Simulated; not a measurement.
Input and output of a self-consistent single point for Li3Rh (P1, 4 atoms in the cell) (unnamed code).

Level of theory: PBEsol, PAW files made with PBE (plane waves; the unnamed code).

The change in words: atoms moved at random. Reference geometry:
```
Li3Rh
1.0
    0.00000     2.98141     2.98141
    2.98141     0.00000     2.98141
    2.98141     2.98141     0.00000
Li Rh
3 1
Direct
  0.25000   0.25000   0.25000
  0.75000   0.75000   0.75000
  0.50000   0.50000   0.50000
  0.00000   0.00000   0.00000
```

Reference input (self-consistent single point, DFT, PBEsol, plane waves, PAW files made with PBE): kpoints.mp_grid.grid = 5 5 5; hamiltonian.xc = pbesol; hamiltonian.pseudopotentials = {kind: paw} (the program's default PAW files); scf.occupations.method = fermi_dirac; scf.occupations.width = 0.0073 Ry. This run's input differs from it in these lines:

Unnamed-code input:
```diff
@@ -7,6 +7,6 @@
   atoms:
-    - { symbol: Li, position: [0.250000, 0.250000, 0.250000] }
-    - { symbol: Li, position: [0.750000, 0.750000, 0.750000] }
-    - { symbol: Li, position: [0.500000, 0.500000, 0.500000] }
-    - { symbol: Rh, position: [0.000000, 0.000000, 0.000000] }
+    - { symbol: Li, position: [0.267781, 0.228854, 0.245267] }
+    - { symbol: Li, position: [0.720858, 0.762022, 0.760113] }
+    - { symbol: Li, position: [0.505183, 0.507213, 0.501874] }
+    - { symbol: Rh, position: [0.006177, 0.001911, -0.007253] }
 kpoints:
```

Output, abridged:

```
SCF iter   1: F=—  HF=-6950.849331 eV  |F-HF|=—  |Δ(HF+E_count)|=         —  Δρ=1.72e-1  dr2=2.69e1  ethr=3.10e-3  ⟨swp⟩=4.0  Hψ=4365  notcnv=0
all-band conjugate gradients solve this SCF's bands
preconditioner: auto → Kerker (q_TF=auto, 2.423 Å⁻¹)
SCF iter   2: F=—  HF=-6948.214807 eV  |F-HF|=—  |Δ(HF+E_count)|=    2.63e0  Δρ=7.02e-2  dr2=4.76e0  ethr=3.10e-3  ⟨swp⟩=2.4  Hψ=2379  notcnv=0
   [... lines left out ...]
SCF iter   5: F=—  HF=-6947.680270 eV  |F-HF|=—  |Δ(HF+E_count)|=   2.07e-4  Δρ=4.50e-4  dr2=1.91e-4  ethr=3.54e-6  ⟨swp⟩=2.8  Hψ=1903  notcnv=0
SCF iter   6: F=—  HF=-6947.680265 eV  |F-HF|=—  |Δ(HF+E_count)|=   4.85e-6  Δρ=1.77e-4  dr2=3.22e-5  ethr=7.36e-7  ⟨swp⟩=2.0  Hψ=1359  notcnv=0
SCF iter   7: F=—  HF=-6947.680256 eV  |F-HF|=—  |Δ(HF+E_count)|=   8.86e-6  Δρ=3.20e-5  dr2=5.90e-7  ethr=1.24e-7  ⟨swp⟩=2.0  Hψ=1361  notcnv=0
SCF iter   8: F=-6947.680256 eV  HF=-6947.680256 eV  |F-HF|=1.87e-8  |Δ(HF+E_count)|=   1.23e-9  Δρ=6.13e-6  dr2=2.31e-8  ethr=3.85e-10  ⟨swp⟩=4.7  Hψ=3990  notcnv=0
SCF 1 converged in 8 iterations: F = -6947.680256 eV  dr2 = 2.31e-8
Free energy (F): -6947.680256 eV
Internal energy: -6947.656304 eV  (E = F + TS)
E sigma→0 (E₀):  -6947.668280 eV
Entropy (-TS):   -0.023953 eV (-5.988 meV/atom)
Fermi energy:    6.783296 eV
--- Forces (eV/Å), atoms counted from 1 ---
  atom   1  Li     0.30371411    -0.15391624     0.09208521
  atom   2  Li    -0.27531308     0.25502239     0.27285462
  atom   3  Li    -0.10436983    -0.05159070    -0.15062277
  atom   4  Rh     0.07581533    -0.04958632    -0.21428002
--- Stress (GPa, compression-positive) ---
       -0.234795       0.033642       0.124428
        0.033642      -0.249736      -0.154950
        0.124428      -0.154950      -0.390144
  P = ⅓ Tr σ = -0.2916 GPa (-2.916 kbar)
  The stress holds the Pulay correction. Without it, at fixed plane waves, as pw.x and ABINIT print it: P = -0.3052 GPa
```

The run converged in 8 iterations. Against the reference run the free energy rises by 11.5 meV/atom, the pressure goes from -0.49 to -0.29 GPa, the largest force goes from 0.000 to 0.464 eV/Å and the gap on the mesh goes from 0.625 to 0.548 eV. This is no band gap of the crystal: the 5×5×5 mesh misses the zone-boundary points L and X, and between its points the gap may be smaller or closed.

The starting cell comes from a database of computed structures (which also holds hypothetical and non-ambient phases and stackings), without a prior relaxation at this level. For this run, on top of that: atoms moved at random. The unnamed code's pressure includes its estimate of the finite-basis (Pulay) stress.
